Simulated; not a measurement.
Start of a relaxation of (Cu,Ag)GaSe2 alloy cell AgCuGa2Se4 (chalcopyrite start), prepared with a machine-learned potential:

```yaml
crystal:
  lattice:
    - [5.85705, 0.00000, 0.00000]
    - [0.00000, 5.85324, 0.00000]
    - [0.00000, 0.00000, 11.27266]
  atoms:
    - { symbol: Cu, position: [0.00000, 0.00000, 0.99302] }
    - { symbol: Ag, position: [0.50000, 0.50000, 0.50508] }
    - { symbol: Ag, position: [0.00000, 0.50000, 0.24492] }
    - { symbol: Cu, position: [0.50000, 0.00000, 0.75698] }
    - { symbol: Ga, position: [0.00000, 0.00000, 0.50940] }
    - { symbol: Ga, position: [0.50000, 0.50000, 0.99314] }
    - { symbol: Ga, position: [0.50000, 0.00000, 0.24060] }
    - { symbol: Ga, position: [0.00000, 0.50000, 0.75686] }
    - { symbol: Se, position: [0.24292, 0.23529, 0.64085] }
    - { symbol: Se, position: [0.74292, 0.76471, 0.10915] }
    - { symbol: Se, position: [0.75000, 0.24647, 0.87500] }
    - { symbol: Se, position: [0.25000, 0.77971, 0.37500] }
    - { symbol: Se, position: [0.25708, 0.23529, 0.10915] }
    - { symbol: Se, position: [0.75708, 0.76471, 0.64085] }
    - { symbol: Se, position: [0.75000, 0.22029, 0.37500] }
    - { symbol: Se, position: [0.25000, 0.75353, 0.87500] }
```

Level of theory: PBE (plane waves to 420 eV, PAW). Spin–orbit coupling is left out. Its k-point mesh 4×4×2, Fermi–Dirac width 0.01 eV.

Held fixed: nothing of the cell; free forces relaxed under 0.03 eV/Å.

Q: What does it relax into, and how much energy is released?

A: The energy falls by 0.051 eV, and the end has space group P222_1, which the start had and the run cannot lower.

```yaml
crystal:
  lattice:
    - [5.82177, 0.00000, 0.00000]
    - [0.00000, 5.85212, 0.00000]
    - [0.00000, 0.00000, 11.34782]
  atoms:
    - { symbol: Cu, position: [0.00000, 0.00000, 0.99329] }
    - { symbol: Ag, position: [0.50000, 0.50000, 0.50643] }
    - { symbol: Ag, position: [0.00000, 0.50000, 0.24357] }
    - { symbol: Cu, position: [0.50000, 0.00000, 0.75671] }
    - { symbol: Ga, position: [0.00000, 0.00000, 0.50448] }
    - { symbol: Ga, position: [0.50000, 0.50000, 0.99606] }
    - { symbol: Ga, position: [0.50000, 0.00000, 0.24552] }
    - { symbol: Ga, position: [0.00000, 0.50000, 0.75394] }
    - { symbol: Se, position: [0.23959, 0.23658, 0.63648] }
    - { symbol: Se, position: [0.73959, 0.76342, 0.11352] }
    - { symbol: Se, position: [0.75000, 0.25028, 0.87500] }
    - { symbol: Se, position: [0.25000, 0.77300, 0.37500] }
    - { symbol: Se, position: [0.26041, 0.23658, 0.11352] }
    - { symbol: Se, position: [0.76041, 0.76342, 0.63648] }
    - { symbol: Se, position: [0.75000, 0.22700, 0.37500] }
    - { symbol: Se, position: [0.25000, 0.74972, 0.87500] }
```
